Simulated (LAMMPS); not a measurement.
Film growth with the substrate temperature varied; first case: 360 Ag atoms arriving one at a time, 3 ps apart with 0.2 eV each, on 1073 Å² of the (001) face of Au (fcc) held at 270 K.

Level of theory: classical MD, pair style eam, the elements' _u3.eam files (universal-3 set of Foiles, Baskes and Daw) (LAMMPS).

```tsv
T (K)	crystalline share	film	roughness	height	below the old surface
270	1.0	crystalline	1.4 Å	6.4 Å	0 of 360
530	1.0	crystalline	1.3 Å	6.4 Å	1 of 360
800	1.0	crystalline	0.53 Å	5.6 Å	25 of 360
```

Caution: growth rates of MD are many orders above those of real deposition.
